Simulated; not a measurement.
**V$_{4}$GeS$_{8}$ (space group Imm2, No. 44; ferromagnetic; a cell from a computed database, its experimental status unchecked)**

```cif
data_Ge2S16V8
_chemical_formula_sum 'V8 Ge2 S16'
_space_group_name_H-M_alt 'Imm2'
_space_group_IT_number 44
_space_group_name_Hall 'I 2 -2'
_cell_length_a 6.70295
_cell_length_b 6.75391
_cell_length_c 9.51613
_cell_angle_alpha 90.000
_cell_angle_beta 90.000
_cell_angle_gamma 90.000
loop_
_atom_site_label
_atom_site_type_symbol
_atom_site_symmetry_multiplicity
_atom_site_Wyckoff_symbol
_atom_site_fract_x
_atom_site_fract_y
_atom_site_fract_z
_atom_site_occupancy
V1 V 4 d 0.00000 0.20827 0.60177 1
V2 V 4 c 0.20133 0.00000 0.39607 1
Ge1 Ge 2 a 0.00000 0.00000 0.99639 1
S1 S 4 c 0.24009 0.50000 0.12959 1
S2 S 4 c 0.27372 0.00000 0.13620 1
S3 S 4 d 0.00000 0.26398 0.36790 1
S4 S 4 d 0.50000 0.22361 0.36124 1
```
(The calculation used a cell of 13 atoms; values per cell refer to that cell.)

Computed with Kohn–Sham DFT with the PBEsol functional, run with PAW and 420 eV plane waves, no spin-orbit coupling. Settings: 8×8×8 k-points, 0.05 eV Fermi–Dirac smearing.

```json
{
 "volume_per_atom": "16.57 Å³",
 "density": "4.11 g/cm³",
 "band_gap": "zero",
 "magnetic_state": "ferromagnetic",
 "total_energy": "-1760.451 eV/atom (σ→0; compares only within this code and set-up)"
}
```

The magnetic state is the one reached from the starting moments; the real material's order can differ, and small cells can't hold many antiferromagnetic ones. Stability against distortions was not tested.
